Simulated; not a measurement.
## A self-consistent single point of ZnSb2 (P2, 6 atoms in the cell) with the unnamed code

Level of theory: PBEsol, default PAW files made with PBE (plane waves; the unnamed code).

This input was run:

Unnamed-code input:
```yaml
# ZnSb2
crystal:
  lattice:
    - [6.799810, 0.000000, 0.000000]
    - [0.000000, 6.799810, 0.000000]
    - [0.000000, 0.000000, 3.210387]
  atoms:
    - { symbol: Zn, position: [0.500000, 0.500000, 0.515574] }
    - { symbol: Zn, position: [0.000000, 0.000000, 0.000000] }
    - { symbol: Sb, position: [0.852890, 0.352890, 0.250000] }
    - { symbol: Sb, position: [0.352890, 0.147110, 0.750000] }
    - { symbol: Sb, position: [0.147110, 0.647110, 0.250000] }
    - { symbol: Sb, position: [0.647110, 0.852890, 0.750000] }
basis:
  ecutwfc: 420.0 eV
kpoints:
  mp_grid: { grid: [3, 3, 7] }
hamiltonian:
  xc: pbesol
  pseudopotentials: { kind: paw }
scf:
  occupations: { method: gaussian, width: 0.1 eV }
output:
  forces: true
  eigenvalues: true
  stress: true
```

Log, with long lists cut:

```
WARN dft: RAYON_NUM_THREADS=1 ignored (pool sized by the plan → 1); use --threads N
Pseudopotentials: kind: paw
Pseudopotential: Zn, paw, valence charge 12
Pseudopotential: Sb, paw, valence charge 15
Crystal: 6 atoms, lattice volume = 148.440 Å³
Basis set: ecut = 420 eV, 2879 PW (Γ), exchange–correlation on 96×96×48 points (8 copies of the dense FFT grid, shifted against one another)
Bands: 51, of which v1, the nominal top of the filled ones, is band 42 counted from 1 (41 counted from 0)
Symmetry: 2 space group operations
Space group: P2 (ITA 3), of the structure as read, at distance tolerance 5.3e-5 Å
k-points: 20 of 63 (time reversal used)
PAW frozen core: Zn, regenerated for the run's functional, and the local potential with it
PAW frozen core: Sb, regenerated for the run's functional, and the local potential with it
Initial density: superposition of atomic densities (neutral atoms: chi_scale 0, normalization atom), corrected by the library's trained network
Initial wavefunctions: pseudopotential atomic-orbital guess
Eigensolver: davidson
Functional: x = pbesol(κ = 0.804, μ = 0.12345679012345678), c = pbesol(β = 0.046)
SCF iter   1: F=—  HF=-32193.726429 eV  |F-HF|=—  |Δ(HF+E_count)|=         —  Δρ=2.91e-3  dr2=7.00e-3  ethr=1.77e-3  ⟨swp⟩=9.0  Hψ=4526  notcnv=0  defer=10
all-band conjugate gradients solve this SCF's bands
preconditioner: auto → Resta (q_TF=auto, 2.481 Å⁻¹)
SCF iter   2: F=—  HF=-32193.720986 eV  |F-HF|=—  |Δ(HF+E_count)|=   5.44e-3  Δρ=1.60e-3  dr2=2.88e-3  ethr=8.33e-6  ⟨swp⟩=2.2  Hψ=2033  notcnv=0  defer=10
SCF iter   3: F=—  HF=-32193.720150 eV  |F-HF|=—  |Δ(HF+E_count)|=   8.36e-4  Δρ=8.42e-4  dr2=6.33e-4  ethr=3.43e-6  ⟨swp⟩=2.0  Hψ=1789  notcnv=0  defer=10
SCF iter   4: F=—  HF=-32193.720043 eV  |F-HF|=—  |Δ(HF+E_count)|=   1.07e-4  Δρ=2.06e-4  dr2=4.24e-5  ethr=7.53e-7  ⟨swp⟩=2.0  Hψ=1789  notcnv=0  defer=10
SCF iter   5: F=—  HF=-32193.720008 eV  |F-HF|=—  |Δ(HF+E_count)|=   3.50e-5  Δρ=1.64e-4  dr2=3.00e-5  ethr=5.05e-8  ⟨swp⟩=2.0  Hψ=1789  notcnv=0  defer=10
SCF iter   6: F=—  HF=-32193.719996 eV  |F-HF|=—  |Δ(HF+E_count)|=   1.22e-5  Δρ=6.43e-5  dr2=5.11e-6  ethr=3.57e-8  ⟨swp⟩=2.8  Hψ=2095  notcnv=0  defer=10
SCF iter   7: F=-32193.719993 eV  HF=-32193.719993 eV  |F-HF|=5.81e-8  |Δ(HF+E_count)|=   2.33e-6  Δρ=7.72e-6  dr2=9.15e-8  ethr=1.19e-10  ⟨swp⟩=9.7  Hψ=5495  notcnv=0
SCF 1 converged in 7 iterations: F = -32193.719993 eV  dr2 = 9.15e-8
SCF converged after 7 iterations
Free energy (F): -32193.719993 eV
Harris-Foulkes:  -32193.719993 eV  (|F-HF|=5.81e-8)
Internal energy: -32193.711918 eV  (E = F + TS)
E sigma→0 (E₀):  -32193.715956 eV
Entropy (-TS):   -0.008075 eV (-1.346 meV/atom)
Fermi energy:    9.982914 eV
--- Per-component energies (eV) ---
  E_band       = -571.852468
  E_kinetic    = 1092.342743
  E_local      = -9507.144618  (includes V_loc(G=0)·N_el)
  E_nonlocal   = 2684.085091
  E_hartree    = 4207.810476
  E_xc         = -821.796521
  E_vxc        = -492.065224  (∫ρ·V_xc dr)
  E_paw        = -21577.980948  (= ΣΔE_a)
  E_vpaw       = -2764.703345  (= ΣTr[D̂ρ^β])
  E_aug_tail   = -0.000730  (compensation charges beyond the density's cutoff)
  E_ewald      = -8273.949549
  E_core_change = 2.922138  (= ΣΔE_core)
  E_smearing   = -0.008075  (= −TS)
  E_closure    = 0.000000  (closes the sum)
  Σ components = -32193.719993   (vs F -32193.719993, Δ=0.00e0)
--- Forces (eV/Å), atoms counted from 1 ---
  atom   1  Zn     0.00000000     0.00000000    -0.01153734
  atom   2  Zn     0.00000000     0.00000000     0.00066013
  atom   3  Sb    -0.25385219    -0.21497205     0.00279992
  atom   4  Sb    -0.24159185     0.20169704     0.00263835
  atom   5  Sb     0.25385219     0.21497205     0.00279992
  atom   6  Sb     0.24159185    -0.20169704     0.00263835
  max |Σ_I F_I| component: 6.63e-7 eV/Å
--- Stress (GPa, compression-positive) ---
        0.374338       0.065486       0.000000
        0.065486       0.522252       0.000000
        0.000000       0.000000      -2.797442
  P = ⅓ Tr σ = -0.6336 GPa (-6.336 kbar)
  The stress holds the Pulay correction. Without it, at fixed plane waves, as pw.x and ABINIT print it: P = -0.6834 GPa
--- Band table (eV; the first three rows and the last of 20) ---
  k-point 0: bands = ["-18.9586", "-18.9535", "-18.8470", "-18.8422", "-18.8415", "-18.8356", "-18.8135", "-18.8117", "-18.8081", "-18.8038", "-18.7805", "-18.7759", "-18.7597", "-18.7550", "-18.7548", "-18.7512", "-18.7480", "-18.7452", "-18.7148", [...]
  k-point 1: bands = ["-18.9464", "-18.9415", "-18.8495", "-18.8431", "-18.8253", "-18.8199", "-18.8126", "-18.8110", "-18.7980", "-18.7939", "-18.7863", "-18.7817", "-18.7666", "-18.7617", "-18.7613", "-18.7549", "-18.7502", "-18.7446", "-18.7140", [...]
  k-point 2: bands = ["-18.9241", "-18.9200", "-18.8654", "-18.8599", "-18.8116", "-18.8100", "-18.7991", "-18.7946", "-18.7849", "-18.7799", "-18.7794", "-18.7746", "-18.7729", "-18.7676", "-18.7659", "-18.7616", "-18.7481", "-18.7440", "-18.7121", [...]
  k-point 19: bands = ["-18.9106", "-18.9074", "-18.8782", "-18.8733", "-18.8135", "-18.8112", "-18.8056", "-18.8044", "-18.7958", "-18.7906", "-18.7878", "-18.7837", "-18.7454", "-18.7440", "-18.7406", "-18.7368", "-18.7363", "-18.7317", [...]
```

The run converged in 7 iterations.

The starting cell comes from a database of computed structures (which also holds hypothetical and non-ambient phases and stackings), without a prior relaxation at this level. Its lattice was rescaled by up to half a per cent. One atom was moved a little off its site on purpose. Spin-orbit coupling is off. The unnamed code's pressure includes its estimate of the finite-basis (Pulay) stress. The run gives no clean gap (levels at the Fermi energy touch, overlap or are partly filled at this smearing), which alone does not show that the compound is a metal.
